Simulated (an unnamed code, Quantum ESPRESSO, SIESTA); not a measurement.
# One structure in several programs: Mg2Zn (Amm2, 6 atoms in the cell)

Self-consistent single point.

```
Mg2Zn
1.0
    4.85597     0.00000     0.00000
    0.00000     1.54752     7.92648
    0.00000    -1.54752     7.92648
Mg Zn
4 2
Cartesian
  0.00000   0.00000  15.80906
  0.00000   0.00000  10.61008
  0.00000   0.00000   5.28728
  2.42799   0.00000   8.80395
  2.42799   0.00000  14.06412
  2.42799   0.00000   3.55297
```

Shared settings, as the unnamed code writes them: kpoints.mp_grid.grid = 3 4 4; scf.occupations.method = gaussian; scf.occupations.width = 0.01 Ry. Potentials and cutoffs stand in the table.

```csv
code,model,pressure (GPa),largest force (eV/Å),cutoff
Quantum ESPRESSO,"LDA (PZ), GBRV 1.5 ultrasoft (LDA) pseudopotentials",-3.90,0.095,50 Ry
unnamed code,"LDA (PW92), PAW files made with PBE",-3.67,0.096,30.9 Ry
SIESTA,"LDA PW92, numerical atomic orbitals DZP, PseudoDojo LDA standard norm-conserving potentials (rewritten from UPF to PSML)",-5.03,0.354,grid 300 Ry
```

Size of the force on each atom (eV/Å): Sizes of forces hide their directions. The forces aren't converged with this k-point mesh: on the denser 4 5 5 mesh, the unnamed code's force on Mg2 is 0.126 eV/Å instead of 0.096, and that on Mg3 changes sign. The close agreement of the two plane-wave programs holds at equal mesh and doesn't show convergence.

```tsv
code	Mg1	Mg2	Mg3	Mg4	Zn5	Zn6
Quantum ESPRESSO	0.095	0.095	0.012	0.025	0.046	0.010
unnamed code	0.096	0.096	0.011	0.025	0.049	0.013
SIESTA	0.172	0.096	0.087	0.098	0.354	0.246
```

The spread over the programs that give each value: pressure within 1.36 GPa; largest force within 0.259 eV/Å.

SIESTA uses small atom-centred bases, whose incompleteness enters pressures, forces and empty levels differently from a plane-wave cutoff. The unnamed code's pressure is given at a fixed set of plane waves, as the other plane-wave codes print theirs. The same LDA comes in different parametrisations, which differ slightly. In the pressure, SIESTA (by 1.24) lies more than 1 GPa from the median of the plane-wave programs. In the force vectors, SIESTA (by 0.306) lies more than 0.08 eV/Å from the median of the plane-wave programs.

On the base mesh (4 5 5) the same programs gave: the unnamed code pressure -3.62 GPa; Quantum ESPRESSO pressure -3.86 GPa; SIESTA pressure -4.94 GPa.

The starting cell comes from a database of computed structures (which also holds hypothetical and non-ambient phases and stackings), without a prior relaxation at this level.

Left out of this page: CP2K (on another mesh); Elk and FLEUR (not drawn, or without a comparable value).

Keys are those of the unnamed code.
